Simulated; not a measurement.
## Response to strain in ZnO

Base system: ZnO in the wurtzite structure (space group P6_3mc, No. 186; a = 3.279 Å, c = 5.294 Å). Axes: x lies along a and z along c of the hexagonal cell.

Strains are applied to the cell and any free atomic positions relax.

Method: PBE (PAW; 420 eV plane waves; scalar-relativistic without spin-orbit coupling).

Notes on the quantities. energy relative to the base: free energy F.

| change | energy relative to the base | band gap | volume per atom |
|---|---|---|---|
| base | 0 meV/atom | 0.74 eV | 12.33 Å³ |
| tensor shear ε_xz = +0.67 % | +0.3 meV/atom | 0.74 eV | 12.33 Å³ |
| tensor shear ε_xz = +1.67 % | … | 0.73 eV | 12.32 Å³ |
| tensor shear ε_xz = +0.33 % | +0.1 meV/atom | 0.74 eV | 12.33 Å³ |
| tensor shear ε_xz = +2.00 % | … | 0.72 eV | 12.32 Å³ |
| tensor shear ε_xz = +1.33 % | +1.0 meV/atom | 0.73 eV | 12.32 Å³ |
| tensor shear ε_xz = +1.00 % | +0.6 meV/atom | 0.74 eV | 12.33 Å³ |

Task: Some entries are withheld; estimate them.

Result: 
- tensor shear ε_xz = +1.67 %, energy relative to the base: +1.6 meV/atom
- tensor shear ε_xz = +2.00 %, energy relative to the base: +2.3 meV/atom

Stability against distortions was not tested.
